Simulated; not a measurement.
Start of a relaxation of (Al,Si)(N,C) alloy cell Al7CN7Si (wurtzite start), prepared with a machine-learned potential:

```xyz
16
Lattice="6.2765 0.0000 0.0000 0.0000 5.4214 0.0011 0.0000 0.0010 5.0259" Properties=species:S:1:pos:R:3 pbc="T T T"
Al     0.0054     1.7940    -0.0008
Al     3.1328     1.7940    -0.0008
Al     1.5691     4.5417    -0.0214
Si     4.7074     4.5366     0.0092
Al     1.5691     0.9059     2.4677
Al     4.7074     0.9042     2.5200
Al     3.1418     3.6095     2.5091
Al    -0.0035     3.6095     2.5091
N     -0.0610     1.8338     1.9052
N      3.1992     1.8338     1.9052
N      1.5691     4.4465     1.8939
N      4.7074     4.5296     1.7991
C      1.5691     0.9262     4.3944
N      4.7074     0.7943     4.4508
N      3.2812     3.6591     4.4446
N     -0.1429     3.6591     4.4446
```

Calculation: PBE (plane waves to 420 eV, PAW). Spin–orbit coupling is left out. Its k-point mesh 3×4×4, Fermi–Dirac width 0.01 eV.

Held fixed: nothing of the cell; free forces relaxed under 0.03 eV/Å.

**Question.** What does it relax into, and how much energy is released?

**Answer.** The energy falls by 0.036 eV, and the end has space group Pm, which the start had and the run cannot lower.

```xyz
16
Lattice="6.2957 0.0000 0.0000 0.0000 5.4044 0.0045 0.0000 0.0042 5.0220" Properties=species:S:1:pos:R:3 pbc="T T T"
Al    -0.0062     1.7845     0.0055
Al     3.1540     1.7845     0.0055
Al     1.5739     4.5360    -0.0038
Si     4.7218     4.5149    -0.0031
Al     1.5739     0.9109     2.4749
Al     4.7218     0.9079     2.5008
Al     3.1520     3.5953     2.4950
Al    -0.0041     3.5953     2.4950
N     -0.0451     1.8144     1.9128
N      3.1929     1.8144     1.9128
N      1.5739     4.4485     1.9164
N      4.7218     4.5123     1.7951
C      1.5739     0.9459     4.4114
N      4.7218     0.7919     4.4367
N      3.2791     3.6541     4.4375
N     -0.1313     3.6541     4.4375
```
